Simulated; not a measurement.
Worked calculations on one periodic cell of amorphous C₆₀N₆: C60N6, 66 atoms, volume 613.5 Å³, made by a melt-quench on the CHGNet potential and relaxed with DFT. Calculation: PBE-D3(BJ), scalar-relativistic without spin-orbit coupling (plane waves to 420 eV, PAW). Sampling: a 2×2×2 Γ-centred mesh; Fermi-Dirac width 0.05 eV; no spin polarisation. The cell is small and was quenched far faster than a real film, so it is one sample of the glass.

Q: What are its mass density and number density?

A: Mass: 60 × 12.011 + 6 × 14.007 = 804.7 u. With 1 u/Å³ = 1.66054 g/cm³ the density is 804.7 × 1.66054 / 613.5 = 2.18 g/cm³; the number density is 66 / 613.5 = 0.1076 atoms/Å³.

Cut-offs for bonds: C-C 1.78 Å, C-N 1.72 Å, N-N 1.70 Å. Two cations that share two anions don't count as bonded, nor two that share one unless they lie closer than C-C 1.63 Å. Counted neighbours: C: 4 with 2, 51 with 3, 5 with 4; N: 1 with 1, 3 with 2, 2 with 3.

Q: Set the mean coordination against the 8 − N rule, and count mechanical constraints (r/2 for stretching, 2r − 3 for bending at each atom with r ≥ 2) against the 3 degrees of freedom.

A: The rule gives (60 × 4 + 6 × 3)/66 = 3.91; the cell has 194/66 = 2.94. Summing the constraints over the counted atoms gives 288.0/66 = 4.36 per atom, so by this count the network is rigid and over-constrained. The count takes every angle as intact, which overstates rigidity where angles are soft (at bridging oxygen, at over-coordinated atoms).

The cell was scaled and its atoms relaxed again at each volume (one k-point at (1/4, 1/4, 1/4)): 576.7 Å³, 8.34 GPa; 613.5 Å³, -0.02 GPa; 631.9 Å³, -4.23 GPa.

Q: Estimate the bulk modulus over this range from B = −dP/d ln V.

A: Between the ends: −(-4.23 − 8.34) / ln(631.9/576.7) = 137 GPa, a mean over the range at 0 K with the atoms relaxed.
